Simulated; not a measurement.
**CaF2 under a change: 5 layers**

Base system: CaF$_{2}$ in the fluorite structure (space group Fm-3m, No. 225; a = 5.511 Å). Axes: x, y, z lie along the cube axes.

The change: a free-standing slab of 5 layers (15 atoms, 3 a layer) is cut normal to [111], with 15 Å of vacuum and the in-plane cell held at bulk.

Level of theory: PBE (PAW; 420 eV plane waves; no SOC). Γ-centred 10×10×1 mesh, Fermi–Dirac width 0.05 eV, for the changed cell.

- Layer's space group (with vacuum): P-3m1 (No. 164)
- Shortest interatomic distance: 2.370 Å (base 2.386 Å)
- Band gap: 6.68 eV (base 7.14 eV)
- Gap character: indirect, M → Γ
- Excess energy per area of both faces (slab less bulk energy over the cell's area: twice a surface energy): 0.74 J/m²
- Thickness between the outermost nuclei: 14.33 Å
- Change of the spacing d12 from its bulk value of 0.795 Å: +2.2 %
- Change of the spacing d23 from its bulk value of 0.795 Å: +0.5 %

Final structure:

```xyz
15
Lattice="3.8967 0.0000 0.0000 1.9484 3.3746 0.0000 0.0000 0.0000 29.3174" Properties=species:S:1:pos:R:3 pbc="T T T"
F      2.9225     0.5624     7.4914
Ca     0.9742    -0.5624     8.3046
F      4.8709     1.6873     9.1037
F      4.8709    -0.5624    10.6749
Ca     2.9225    -1.6873    11.4759
F      6.8192     0.5624    12.2718
F      6.8192    -1.6873    13.8631
Ca     4.8709    -2.8122    14.6587
F      8.7676    -0.5624    15.4543
F      8.7676    -2.8122    17.0456
Ca     6.8192    -3.9371    17.8415
F     10.7159    -1.6873    18.6425
F     10.7159    -3.9371    20.2137
Ca     8.7676    -5.0620    21.0128
F     12.6643    -2.8122    21.8260
```

Slab and bulk use different k-meshes, which limits the precision of the excess energy. Whether these cells are dynamically stable was not tested. k-point labels follow each cell's own Brillouin zone.
